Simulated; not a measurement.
The reference is CaAlSiH (space group P3m1, No. 156; a = 4.126 Å, c = 4.731 Å; a cell from a computed database, its experimental status unchecked).

One thing is altered: cell and atoms relaxed at a pressure of 0.7 GPa.

Levels (PAW): r2SCAN (500 eV, without spin-orbit coupling); HSE06 (420 eV, no spin-orbit coupling).

The geometry is relaxed with r2SCAN.

```
Property          Result
---------------  -------
r2SCAN band gap  0.62 eV
```

Question: How does going to HSE06 change the band gap?

Answer: The band gap increases by 0.246 eV, from 0.62 eV to 0.86 eV.

Single points use the geometry relaxed with r2SCAN. Their cutoffs differ, which shifts pressures a little. HSE06 was sampled on its mesh, a few special points and the semilocal edge points, so its gap is an upper bound. Load acts through the strain it causes; cell and atoms are relaxed under it. No phonon test of stability was made.
